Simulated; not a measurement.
# Na2S: strain along the normal

Na2S (antifluorite, Fm-3m, 22.900 Å³/atom at rest) under an equal strain ε in the (111) plane with the normal axis free, as in a coherent film. PBEsol in a plane-wave DFT program (PAW, default set), 420 eV, 9×9×9 Γ-centred mesh, Fermi-Dirac smearing 0.05 eV; ions are relaxed within the symmetry of each cell.

Here s stands for strain and y for normal strain.

| strain (%) | normal strain (%) |
|---|---|
| -1.25 | 0.84 |
| -0.83 | 0.55 |
| -0.42 | 0.28 |
| 0.00 | 0.00 |
| 0.42 | -0.27 |
| 0.83 | -0.53 |
| 1.25 | -0.79 |
| 2.50 | ? |

Q: Fit y against s with a straight line, and predict the withheld value at s = 2.50.

A: Means: s 0, y 0.011. About the means, the sum of products is -3.1649 and the sum of squares of s is 4.8556; the slope is their ratio. Least squares gives y = 0.011 - 0.6518·s. Residuals (row less fit): 0.014, -0.002, -0.005, -0.011, -0.007, 0.000, 0.014; standard error 0.011 (degrees of freedom: 5). The slope, -0.65, is the elastic response of the normal axis. At the withheld row, y = 0.011 - 0.6518 × 2.50 = -1.619%. The calculation gives -1.60%, 0.019% above the prediction (0.8 % of the range of y, the withheld row included). The row lies outside the fitted rows, so this is an extrapolation. From the scatter of the fitted rows alone, a prediction at this place has a standard error of 0.017%, so the miss is 1.1 times that.

Rows are the converged runs of the series near zero and its far end; series whose fitted rows scatter by over a few per cent of the range, as at a crossing or softening among them, aren't shown in this form. Most that stay on the fit to the last digits aren't either.
